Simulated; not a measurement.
A periodic model of amorphous Si₃₀N₃₈O₃:

```
CELL_PARAMETERS angstrom
      9.30661     0.03624    -0.03116
      0.03624     9.32649    -0.09271
     -0.03116    -0.09271     9.29125
ATOMIC_POSITIONS crystal
  Si 0.59144 0.62801 0.66067
  Si 0.29843 0.22271 0.48325
  Si 0.81227 0.99270 0.36682
  Si 0.56268 0.40006 0.49929
  Si 0.41759 0.65084 0.91535
  Si 0.81909 0.43937 0.62037
  Si 0.95722 0.63569 0.84612
  Si 0.18423 0.44548 0.97601
  Si 0.87788 0.71916 0.52020
  Si 0.45197 0.84704 0.17948
  Si 0.47083 0.95513 0.46950
  Si 0.75956 0.86405 0.03947
  Si 0.99222 0.17995 0.58871
  Si 0.14020 0.95875 0.83274
  Si 0.62494 0.88405 0.74332
  Si 0.67385 0.61428 0.04867
  Si 0.89568 0.37535 0.04321
  Si 0.48468 0.33668 0.00331
  Si 0.31891 0.68749 0.46277
  Si 0.09492 0.63138 0.27937
  Si 0.14123 0.92993 0.53446
  Si 0.28504 0.10328 0.02396
  Si 0.17079 0.74232 0.04655
  Si 0.43050 0.13656 0.74692
  Si 0.52654 0.14792 0.25684
  Si 0.68063 0.15366 0.95863
  Si 0.31609 0.46796 0.66621
  Si 0.03703 0.96991 0.16099
  Si 0.02195 0.22623 0.33225
  Si 0.83972 0.46909 0.29432
  N  0.70154 0.97409 0.89960
  N  0.53064 0.00810 0.64480
  N  0.73882 0.42139 0.43958
  N  0.10623 0.80873 0.20691
  N  0.11128 0.03018 0.00499
  N  0.40458 0.03389 0.15980
  N  0.64433 0.45183 0.68003
  N  0.85103 0.96622 0.17493
  N  0.44292 0.56038 0.55453
  N  0.35090 0.28778 0.65374
  N  0.21862 0.55821 0.38978
  N  0.54636 0.22962 0.85740
  N  0.70088 0.76473 0.59743
  N  0.43047 0.79992 0.36367
  N  0.00353 0.45687 0.91476
  N  0.92198 0.59418 0.66075
  N  0.29746 0.29727 0.02315
  N  0.15973 0.57031 0.10966
  N  0.52127 0.51969 0.99731
  N  0.23015 0.78630 0.58916
  N  0.52288 0.73464 0.79463
  N  0.31429 0.03868 0.84715
  N  0.88863 0.14907 0.43168
  N  0.92219 0.61787 0.36049
  N  0.96805 0.34927 0.21568
  N  0.29765 0.04039 0.47721
  N  0.62109 0.77799 0.12572
  N  0.08469 0.77597 0.87980
  N  0.94137 0.88316 0.46924
  N  0.60162 0.23560 0.11727
  N  0.61878 0.01911 0.35961
  N  0.80904 0.70114 0.94645
  N  0.35048 0.77286 0.03717
  N  0.12006 0.27542 0.48278
  N  0.76968 0.48581 0.12739
  N  0.28701 0.53336 0.83560
  N  0.45873 0.27737 0.39131
  N  0.06599 0.03647 0.67844
  O  0.11244 0.09646 0.25853
  O  0.89729 0.29538 0.68067
  O  0.83886 0.22911 0.96155
```

Methods: PBE, scalar-relativistic without spin-orbit coupling; r2SCAN, scalar-relativistic without spin-orbit coupling; HSE06, scalar-relativistic without spin-orbit coupling. Neutral PBE cell, which sets geometry, pressure and energy: sampling: a 2×2×2 Γ-centred mesh; Fermi-Dirac width 0.02 eV; no spin polarisation. Exact exchange is cut at the faces of this 9 Å cell, which leaves hybrid gaps a finite-size error.

Preparation: random packing, a CHGNet melt and quench, and a DFT relaxation. O and N atoms were pushed apart during the dynamics, to hinder bonds among them. The hot cell started wider than the set density and was brought back towards it in steps. It is the lowest in DFT energy of 2 quenches. It is a model cell: composition and starting density were chosen by hand, and all elements were melted together. No dispersion term was used. The simulated quench is rapid and tends to freeze in more defects than a deposited or slowly cooled glass has. Values belong to this one cell and scatter from quench to quench. The volume was held where the preparation left it and the shape relaxed.

Q: Give the pressure and the spacing of the highest filled and lowest empty levels.

A: 
| Property | Result |
|---|---|
| Pressure on a 2×2×2 Γ-centred mesh | -0.28 GPa |
| Largest force and stress component on that mesh (the relaxation ran on the zone centre alone) | 0.08 eV/Å and 0.3 GPa |
| Gap between localised states on a 2×2×2 Γ-centred mesh (PBE) | 1.03 eV |
| Gap between localised states at the zone centre (PBE) | 1.06 eV |
| Gap between localised states at the zone centre (r2SCAN) | 1.30 eV |
| Gap between localised states at the zone centre (HSE06) | 2.06 eV |
| Distance between the nearest levels spread over more than a fifth of the atoms or a third of the atoms of their main element (six at least) (PBE, zone centre) | 2.89 eV |

Q: At PBE and the zone centre, how localised are the states just below and above the Fermi level (participation number: the atoms over which a state spreads)?

A: The highest filled state is spread over 4.8 atoms' worth, largest on N41, with weights by element (charge in smoothed Voronoi cells) N 0.87, Si 0.13, O 0.00. The lowest empty state is spread over 5.1 atoms' worth, largest on Si27, with weights by element (charge in smoothed Voronoi cells) Si 0.53, N 0.47, O 0.00.

At PBE the levels at both edges of the gap are localised (band-tail or defect states), and the nearest spread-out levels lie 2.9 eV apart at the zone centre.

Bonds are counted up to Si-Si 2.60 Å, Si-N 2.12 Å, Si-O 2.12 Å, N-N 1.70 Å, N-O 1.64 Å, O-O 1.58 Å. Two cations that share two anions don't count as bonded, nor two that share one unless they lie closer than Si-Si 2.38 Å.

Added carriers, by the program with PBE, scalar-relativistic without spin-orbit coupling on the zone centre alone. Charged cells keep the cell fixed and stand in a uniform background, with no image correction, at a width of 0.01 eV; where the count is odd the moment is locked at 1 μB, unless the neutral cell bore moments. Each starts from the undistorted neutral geometry alone. PBE's self-interaction favours spread-out carriers, so it can miss traps that a hybrid finds.

Q: What happens at PBE when the cell takes an extra electron and the atoms relax?

A: Relaxation lowers the charged cell by 0.50 eV. The largest moves are Si27 0.23 Å, N40 0.14 Å, Si4 0.11 Å, N41 0.09 Å. The level that holds the added charge spreads over 5.8 atoms' worth, most on Si27 (weight 0.31): a localised (trapped) carrier, which neighbours of that atom can share. No bond crosses its cut-off with a change of over 0.15 Å. Made neutral again at that geometry, the cell lies +0.43 eV from the neutral start (a closed shell was imposed there, with levels 0.44 eV apart, so this is an upper bound).

Q: What happens at PBE when the cell takes a hole and the atoms relax?

A: Relaxation lowers the charged cell by 0.49 eV. The largest moves are Si27 0.38 Å, N50 0.22 Å, N41 0.20 Å, Si20 0.17 Å. The level that was emptied spreads over 3.8 atoms' worth, most on N41 (weight 0.47): a localised (trapped) carrier, which neighbours of that atom can share. No bond crosses its cut-off with a change of over 0.15 Å. Made neutral again at that geometry, the cell lies +0.56 eV from the neutral start.

A PBE run started with 1 μB on atoms that lack a bond or may hold spare charge lost its moments; other starts weren't tried.
